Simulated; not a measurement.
# Cr with two functionals, x(Mo) = 0.333, 3 atoms, P-3m1

The reference is Cr in the bcc (W type) structure (space group Im-3m, No. 229; a = 2.8479 Å; non-magnetic).

(Cell as relaxed with PBE.)

Levels (PAW): PBE (420 eV, no SOC); r2SCAN (500 eV, scalar-relativistic without spin-orbit coupling).

Each level relaxes its own structure.

```csv
base,PBE,r2SCAN
volume per atom,11.55 Å³,11.32 Å³
lattice parameter a,2.848 Å,2.829 Å
band gap,zero,zero
```

Perturbation: Mo replaces 33.3 % of the Cr, ordered in a cell of 3 atoms (starting symmetry P-3m1) and fully relaxed.

```json
[
 {"quantity": "mixing energy (to 0.01 eV only: unlike meshes or grids)", "PBE": "+0.08 eV/atom", "r2SCAN": "+0.10 eV/atom"},
 {"quantity": "volume per atom", "PBE": "13.08 Å³", "r2SCAN": "12.88 Å³"},
 {"quantity": "band gap", "PBE": "zero", "r2SCAN": "zero"}
]
```

the two mixing energies differ by only about 0.01 eV/atom, which is near the limit of what these meshes and grids resolve; PBE's volume per atom lies 0.20 Å³ above r2SCAN's (1.6 %); the two agree on the band gap. Neither level is exact; r2SCAN is the comparison here, not a measurement.

Each cell is one ordered arrangement of few atoms, which overstates ordering effects compared with a random alloy. Stability against distortions was not tested. Starting moments died away, wholly or in part, for x(Mo) = 0.333, 3 atoms, P-3m1 and the base; another magnetic solution may exist. The final runs are not spin-polarised. Real Cr is antiferromagnetic at low temperature and ambient pressure, an order that this cell doesn't hold.
